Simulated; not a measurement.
Structure of amorphous Si64Ge32 (periodic cell): The frame is taken from the quench, at a set temperature of 300 K (mean kinetic temperature of the stretch 314 K), run with the CHGNet potential and a short-range wall. The volume is set by the preparation, not predicted. It is a model cell: composition and starting density were chosen by hand, and all elements were melted together. Levels lie close to the Fermi energy in this frame, and no moments were tried. The stretch lasted under a few ps.

```
CELL_PARAMETERS angstrom
     12.79283     0.00000     0.00000
      0.00000    12.79283     0.00000
      0.00000     0.00000    12.79283
ATOMIC_POSITIONS crystal
  Si 0.19131 0.40437 0.74890
  Si 0.64016 0.98889 0.99748
  Si 0.25316 0.27665 0.04360
  Si 0.24682 0.46166 0.04486
  Si 0.08472 0.89611 0.44362
  Si 0.96921 0.98908 0.33012
  Si 0.33704 0.68884 0.67675
  Si 0.05646 0.27361 0.45139
  Si 0.80012 0.41219 0.76549
  Si 0.73411 0.73344 0.88734
  Si 0.83300 0.84403 0.56371
  Si 0.32327 0.09543 0.46287
  Si 0.52428 0.35284 0.93236
  Si 0.21581 0.23625 0.52304
  Si 0.46125 0.40266 0.60952
  Si 0.80655 0.39775 0.58065
  Si 0.99396 0.91934 0.60522
  Si 0.89984 0.68132 0.95773
  Si 0.92502 0.38035 0.02648
  Si 0.72057 0.56927 0.56847
  Si 0.30211 0.66220 0.37074
  Si 0.76177 0.05310 0.12112
  Si 0.32265 0.47912 0.32170
  Si 0.30473 0.82796 0.27762
  Si 0.52882 0.83513 0.43821
  Si 0.50421 0.23452 0.18969
  Si 0.80360 0.22994 0.82575
  Si 0.42321 0.21018 0.02572
  Si 0.35016 0.50548 0.72857
  Si 0.65869 0.81357 0.05730
  Si 0.01092 0.77626 0.72568
  Si 0.54799 0.62620 0.92614
  Si 0.63035 0.12254 0.42692
  Si 0.47129 0.11293 0.33241
  Si 0.20187 0.22441 0.70676
  Si 0.35065 0.79944 0.97578
  Si 0.43437 0.70334 0.51140
  Si 0.95792 0.12443 0.44375
  Si 0.41328 0.64184 0.20273
  Si 0.36324 0.83199 0.79276
  Si 0.39207 0.49701 0.91909
  Si 0.96948 0.43268 0.51403
  Si 0.62709 0.09695 0.61300
  Si 0.93814 0.08932 0.62487
  Si 0.13374 0.71109 0.45090
  Si 0.49370 0.73454 0.06611
  Si 0.99198 0.59336 0.42380
  Si 0.68186 0.21285 0.14011
  Si 0.17979 0.46547 0.21776
  Si 0.11368 0.47387 0.91060
  Si 0.49542 0.22752 0.66690
  Si 0.32491 0.36965 0.47730
  Si 0.77675 0.80162 0.20112
  Si 0.53853 0.67991 0.34836
  Si 0.97426 0.15165 0.89850
  Si 0.09256 0.30338 0.27520
  Si 0.25679 0.93297 0.41934
  Si 0.72241 0.66227 0.30553
  Si 0.77780 0.07747 0.71810
  Si 0.37671 0.12135 0.75330
  Si 0.06924 0.02538 0.18255
  Si 0.07229 0.11289 0.75150
  Si 0.61247 0.45153 0.79482
  Si 0.90882 0.68334 0.15004
  Ge 0.60977 0.52731 0.08868
  Ge 0.07320 0.78485 0.91358
  Ge 0.24785 0.66901 0.08282
  Ge 0.71772 0.28692 0.46336
  Ge 0.72212 0.92036 0.81615
  Ge 0.78948 0.97321 0.30460
  Ge 0.48501 0.42355 0.20507
  Ge 0.54768 0.53690 0.48208
  Ge 0.61031 0.24773 0.80795
  Ge 0.17367 0.94298 0.82613
  Ge 0.54442 0.88640 0.70573
  Ge 0.18378 0.16853 0.18852
  Ge 0.77782 0.52080 0.18499
  Ge 0.15168 0.69345 0.63569
  Ge 0.93719 0.04238 0.05396
  Ge 0.83646 0.70729 0.70659
  Ge 0.34834 0.97879 0.07025
  Ge 0.69121 0.93040 0.48007
  Ge 0.92746 0.49680 0.88593
  Ge 0.76085 0.34590 0.26240
  Ge 0.82400 0.69027 0.45969
  Ge 0.19461 0.88297 0.13179
  Ge 0.75431 0.30221 0.99766
  Ge 0.03373 0.51768 0.68877
  Ge 0.02382 0.57847 0.24530
  Ge 0.08399 0.28432 0.96387
  Ge 0.47529 0.04734 0.93017
  Ge 0.59399 0.64721 0.70472
  Ge 0.36116 0.98276 0.61270
  Ge 0.93513 0.26222 0.18035
  Ge 0.20361 0.48142 0.56226
  Ge 0.46410 0.93203 0.28716
```

These are PBE, scalar-relativistic without spin-orbit coupling (plane waves to 420 eV, PAW) values and carry that method's errors. Sampling: one k-point at (1/4, 1/4, 1/4); Fermi-Dirac width 0.05 eV; no spin polarisation. One k-point is coarse where levels lie close to the Fermi energy, as here: forces can move by some tenths of an eV/Å on a denser mesh.

Task: What static pressure (without the ions' kinetic part) does the frame have on this sampling and cutoff?

Result: -0.62 GPa

Task: Give the DFT forces beside those of the CHGNet potential, and the mean absolute difference of the components.

Result: 
| atom | Fx | Fy | Fz | Fx CHGNet | Fy CHGNet | Fz CHGNet |
|---|---|---|---|---|---|---|
| Si1 | -0.34 | 0.38 | 0.45 | 0.03 | 0.29 | 0.08 |
| Si2 | 1.02 | -0.66 | -0.43 | 0.61 | -0.60 | -0.48 |
| Si3 | 0.23 | -0.73 | 0.27 | -0.14 | -0.37 | 0.10 |
| Si4 | 0.12 | 0.42 | -0.39 | 0.08 | 0.07 | -0.30 |
| Si5 | -0.79 | -0.61 | 0.28 | -0.50 | -0.35 | 0.12 |
| Si6 | 1.01 | -0.57 | 0.16 | 0.90 | -0.43 | 0.16 |
| Si7 | 0.03 | -0.33 | 0.10 | -0.06 | -0.26 | -0.03 |
| Si8 | -0.54 | 0.88 | -0.50 | -0.32 | 0.52 | -0.32 |
| Si9 | -0.56 | -0.99 | 0.33 | -0.14 | -0.30 | 0.05 |
| Si10 | -0.01 | 0.19 | 0.14 | -0.01 | 0.05 | 0.41 |
| Si11 | -0.08 | -0.37 | 0.48 | -0.16 | -0.24 | 0.25 |
| Si12 | 0.46 | 0.50 | -0.81 | 0.31 | 0.14 | -0.46 |
| Si13 | -0.64 | 0.69 | 1.39 | -0.83 | 0.31 | 0.63 |
| Si14 | 0.26 | -0.72 | 0.28 | 0.33 | -0.69 | 0.19 |
| Si15 | -0.22 | 0.57 | -0.30 | -0.43 | 0.10 | -0.16 |
| Si16 | -0.44 | 0.93 | 0.65 | -0.38 | 0.56 | 0.35 |
| Si17 | 0.41 | -0.88 | -0.25 | 0.16 | -0.37 | -0.13 |
| Si18 | 0.47 | -0.06 | 0.31 | 0.39 | -0.16 | 0.31 |
| Si19 | 0.03 | -0.32 | 1.30 | 0.25 | -0.19 | 0.64 |
| Si20 | 0.28 | -0.07 | -0.01 | -0.10 | -0.11 | 0.01 |
| Si21 | -0.11 | 0.48 | 1.15 | -0.10 | 0.17 | 0.37 |
| Si22 | -0.28 | -0.20 | 0.62 | -0.11 | -0.14 | 0.21 |
| Si23 | 1.27 | -0.10 | 0.56 | 0.67 | -0.06 | 0.24 |
| Si24 | 0.21 | 0.10 | 0.10 | 0.12 | -0.11 | -0.03 |
| Si25 | 0.35 | 1.42 | -0.14 | 0.45 | 0.82 | -0.04 |
| Si26 | -0.21 | -0.64 | -0.17 | -0.02 | -0.31 | -0.01 |
| Si27 | 0.61 | -0.17 | 0.26 | 0.29 | -0.10 | 0.12 |
| Si28 | 0.50 | 0.00 | -0.40 | 0.33 | 0.17 | -0.28 |
| Si29 | 0.34 | -0.19 | 0.42 | 0.13 | -0.11 | 0.42 |
| Si30 | 0.16 | 0.20 | -0.46 | 0.04 | 0.14 | -0.33 |
| Si31 | 0.82 | 0.97 | 0.52 | 0.21 | 0.45 | 0.32 |
| Si32 | -0.15 | -0.96 | -0.46 | 0.01 | -0.48 | -0.04 |
| Si33 | 0.50 | -0.01 | 0.60 | 0.15 | -0.23 | 0.43 |
| Si34 | -0.53 | 0.66 | 0.55 | -0.18 | 0.31 | 0.35 |
| Si35 | 1.75 | 0.26 | 0.31 | 1.27 | 0.06 | 0.03 |
| Si36 | -0.35 | 0.08 | -0.04 | -0.22 | 0.43 | 0.08 |
| Si37 | -1.30 | -0.85 | 0.90 | -0.86 | -0.79 | 0.56 |
| Si38 | -0.81 | 1.04 | 1.04 | -0.49 | 0.55 | 0.64 |
| Si39 | 0.46 | 0.17 | 0.17 | 0.05 | -0.01 | 0.30 |
| Si40 | -0.04 | 0.43 | -0.16 | -0.18 | 0.26 | -0.12 |
| Si41 | 1.05 | 0.04 | -0.15 | 0.74 | -0.12 | -0.27 |
| Si42 | 1.25 | 0.05 | 0.06 | 0.63 | -0.04 | 0.16 |
| Si43 | -0.78 | -0.09 | -0.19 | -0.22 | 0.18 | -0.38 |
| Si44 | -0.02 | 0.16 | -0.03 | 0.03 | -0.20 | 0.06 |
| Si45 | -0.26 | -0.11 | -0.47 | -0.25 | 0.01 | -0.11 |
| Si46 | 0.69 | 0.36 | 0.51 | 0.44 | 0.05 | -0.20 |
| Si47 | -0.61 | 0.29 | 0.43 | -0.34 | 0.25 | 0.22 |
| Si48 | -0.21 | 0.71 | 0.93 | -0.04 | 0.44 | 0.56 |
| Si49 | -1.42 | -0.54 | -0.38 | -0.90 | -0.33 | -0.09 |
| Si50 | 0.64 | -0.67 | -0.27 | 0.27 | -0.28 | -0.21 |
| Si51 | 0.08 | -0.22 | -0.55 | 0.33 | -0.21 | -0.34 |
| Si52 | 0.91 | 0.48 | -0.38 | 0.63 | 0.51 | -0.10 |
| Si53 | -0.06 | 0.45 | 0.16 | -0.17 | 0.07 | 0.07 |
| Si54 | 0.90 | -0.96 | -1.64 | 0.70 | -0.41 | -0.69 |
| Si55 | -0.84 | 0.13 | 0.12 | -0.51 | 0.00 | 0.19 |
| Si56 | 0.45 | 0.86 | -0.11 | 0.04 | 0.55 | -0.29 |
| Si57 | 0.15 | 0.17 | 0.25 | 0.04 | 0.20 | 0.05 |
| Si58 | -0.79 | -0.19 | -0.30 | -0.33 | 0.24 | -0.02 |
| Si59 | 0.39 | 0.38 | -0.13 | -0.03 | 0.28 | -0.06 |
| Si60 | -1.14 | -0.02 | -0.17 | -0.88 | 0.12 | 0.10 |
| Si61 | 0.16 | -0.50 | -0.20 | 0.08 | -0.50 | -0.36 |
| Si62 | -0.32 | -1.18 | 0.01 | -0.22 | -0.97 | 0.15 |
| Si63 | 0.27 | 0.48 | -0.57 | 0.30 | 0.38 | -0.11 |
| Si64 | -0.47 | -0.39 | -1.44 | -0.37 | -0.08 | -0.92 |
| Ge65 | -0.71 | -0.15 | -0.72 | -0.13 | -0.04 | -0.39 |
| Ge66 | -0.26 | -0.45 | 0.07 | -0.59 | -0.31 | -0.16 |
| Ge67 | -0.44 | 0.38 | -0.32 | -0.01 | 0.07 | -0.20 |
| Ge68 | 0.02 | -0.30 | -1.47 | -0.15 | -0.08 | -0.59 |
| Ge69 | -0.80 | 0.31 | 0.71 | -0.29 | 0.12 | 0.61 |
| Ge70 | -1.02 | -0.81 | -1.12 | -0.72 | -0.40 | -0.78 |
| Ge71 | -0.58 | 0.67 | 0.67 | -0.34 | 0.31 | 0.37 |
| Ge72 | 0.22 | -0.37 | 0.35 | 0.07 | -0.07 | 0.21 |
| Ge73 | 0.17 | -0.33 | -0.07 | 0.19 | 0.03 | 0.10 |
| Ge74 | 0.19 | 0.03 | -0.26 | 0.30 | 0.25 | -0.33 |
| Ge75 | -0.12 | 0.06 | -0.08 | -0.13 | -0.08 | 0.35 |
| Ge76 | 0.95 | 0.40 | 0.13 | 0.57 | 0.31 | 0.09 |
| Ge77 | 0.60 | 0.79 | 0.13 | 0.26 | 0.54 | 0.03 |
| Ge78 | 0.10 | -0.67 | 0.18 | 0.14 | -0.34 | 0.22 |
| Ge79 | 0.05 | 0.42 | -0.58 | -0.06 | 0.28 | -0.59 |
| Ge80 | -1.16 | -0.24 | 0.03 | -0.34 | -0.09 | -0.03 |
| Ge81 | 0.73 | -0.03 | -0.09 | 0.23 | -0.13 | -0.29 |
| Ge82 | -0.58 | 0.22 | -0.20 | -0.39 | 0.30 | -0.04 |
| Ge83 | -0.03 | 1.64 | -0.23 | -0.34 | 1.04 | -0.35 |
| Ge84 | 0.15 | -1.14 | 0.71 | 0.22 | -0.56 | 0.32 |
| Ge85 | 0.47 | -0.95 | -0.22 | 0.32 | -0.54 | -0.11 |
| Ge86 | -0.73 | -0.86 | -0.11 | -0.56 | -0.29 | 0.04 |
| Ge87 | -0.49 | 0.31 | -0.54 | -0.10 | 0.13 | -0.27 |
| Ge88 | 0.21 | -0.17 | -0.55 | 0.20 | -0.09 | -0.19 |
| Ge89 | 0.42 | -0.26 | -0.37 | 0.36 | -0.25 | -0.29 |
| Ge90 | 0.09 | 0.33 | -0.23 | -0.09 | 0.20 | 0.05 |
| Ge91 | -0.83 | 0.79 | -0.39 | -0.43 | 0.48 | -0.31 |
| Ge92 | 0.05 | -0.21 | 0.17 | 0.33 | -0.17 | 0.11 |
| Ge93 | 0.39 | -0.46 | 0.47 | 0.06 | -0.03 | 0.42 |
| Ge94 | -0.41 | 0.08 | -0.06 | -0.24 | 0.11 | 0.23 |
| Ge95 | -0.84 | 0.83 | 0.43 | -0.01 | 0.29 | 0.10 |
| Ge96 | 0.27 | -0.53 | -0.73 | 0.13 | -0.13 | -0.41 |
(forces in eV/Å)
Mean absolute difference 0.241 eV/Å against an r.m.s. DFT component of 0.58 eV/Å.
